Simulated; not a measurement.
```
CELL_PARAMETERS angstrom
     11.00000     0.00000     0.00000
      0.00000    11.00000     0.00000
      0.00000     0.00000     4.78180
ATOMIC_POSITIONS crystal
  K  0.50000 0.50000 0.00000
  F  0.50000 0.50000 0.50000
```

These are PBE (plane waves to 420 eV, PAW) values and carry that method's errors. Mesh 1×1×62. No spin polarisation. One-dimensional cell, images about 11 Å apart. A hypothetical model. Only distortions within the start's symmetry and period were free. Pairing along the axis is among the distortions not tried.

### Question
Tabulate the two highest filled and two lowest empty levels along the axis, from the valence top.

### Answer
| k (2π/c) | v2 (eV) | v1 (eV) | c1 (eV) | c2 (eV) |
|---|---|---|---|---|
| 0.000 | -0.30 | 0.00 | – | – |
| 0.042 | -0.30 | -0.01 | – | – |
| 0.083 | -0.30 | -0.06 | – | – |
| 0.125 | -0.31 | -0.13 | – | – |
| 0.167 | -0.32 | -0.22 | – | – |
| 0.208 | -0.33 | -0.32 | – | – |
| 0.250 | -0.34 | -0.34 | – | – |
| 0.292 | -0.36 | -0.36 | – | – |
| 0.333 | -0.37 | -0.37 | – | – |
| 0.375 | -0.38 | -0.38 | – | – |
| 0.417 | -0.38 | -0.38 | – | – |
| 0.458 | -0.39 | -0.39 | – | – |
| 0.500 | -0.39 | -0.39 | – | – |
A dash stands for levels within 1 eV of the vacuum level or above it.
